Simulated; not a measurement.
Input for Pb-slab alone, frozen as in the stack:

Input:
```yaml
crystal:
  lattice:
    - [3.591342013, 0.0, 0.0]
    - [-1.795671006, 3.110193417, 0.0]
    - [0.0, 0.0, 34.131]
  atoms:
    - { symbol: Pb, position: [0.333333333, 0.666666667, 0.506426749] }
    - { symbol: Pb, position: [0.0, 0.0, 0.58776254] }
    - { symbol: Pb, position: [0.666666667, 0.333333333, 0.674095158] }
    - { symbol: Pb, position: [0.333333333, 0.666666667, 0.755383886] }
  symmetry: { detect: true }
basis:
  ecutwfc: 420
  ecutrho_ratio: 4
  xc_grid: 2
kpoints:
  mp_grid: { grid: [15, 15, 1] }
hamiltonian:
  xc: pbe
  dispersion: none
  pseudopotentials: { kind: paw }
scf:
  n_extra_bands: 16
  occupations: { method: fermi_dirac, width: 0.05 }
output:
  forces: true
  eigenvalues: true
efield:
  axis: 3
  dipole_correction: true
```

The numbers are results of PBE (plane waves to 420 eV, PAW), not measurements. Spin–orbit coupling is left out. Its k-point mesh 15×15×1, Fermi–Dirac width 0.05 eV. A dipole correction is on.

Q: What does the end of the output print (band table and long remarks left out, numbers rounded to eight decimals)?

A: 
```
SCF converged after 7 iterations
Free energy (F): -47625.313451 eV
Harris-Foulkes:  -47625.313451 eV  (|F-HF|=4.57e-9)
Internal energy: -47625.296482 eV  (E = F + TS)
E sigma→0 (E₀):  -47625.304967 eV
Entropy (-TS):   -0.016969 eV (-4.242 meV/atom)
Fermi energy:    0.859168 eV
Dipole field:    D = -0.000009 V/Å  (p = -0.000019 e·Å, saw-weighted, corrected)
Work function:   Φ+ = 3.8539 eV   Φ− = 3.8536 eV
Levels:          The Fermi level and band energies are counted from a zero that moves with the ramp; work functions are not
--- Per-component energies (eV) ---
  E_band       = -707.374287
  E_kinetic    = 1151.791214
  E_local      = -69911.712068  (includes V_loc(G=0)·N_el)
  E_nonlocal   = 1397.989113
  E_hartree    = 34259.911885
  E_xc         = -880.953986
  E_vxc        = -526.971633  (∫ρ·V_xc dr)
  E_paw        = -41621.833129  (= ΣΔE_a)
  E_vpaw       = -1338.316465  (= ΣTr[D̂ρ^β])
  E_aug_tail   = 0.000194  (compensation charges beyond the density's cutoff)
  E_efield     = 0.000000  (sawtooth field / dipole correction)
  E_vefield    = 0.000000  (∫n·V_field dr)
  E_ewald      = 27979.510296
  E_smearing   = -0.016969  (= −TS)
  E_closure    = 0.000000  (closes the sum)
  Σ components = -47625.313451   (vs F -47625.313451, Δ=0.00e0)
--- Forces (eV/Å), atoms counted from 1 ---
  atom   1  Pb    0.00000000     0.00000000     0.00557194
  atom   2  Pb     0.00000000    0.00000000    -0.00589968
  atom   3  Pb    0.00000000     0.00000000     0.00333105
  atom   4  Pb     0.00000000    0.00000000    -0.00300345
  max |Σ_I F_I| component: 1.42e-7 eV/Å
```

Cost: roughly 16 core-seconds.
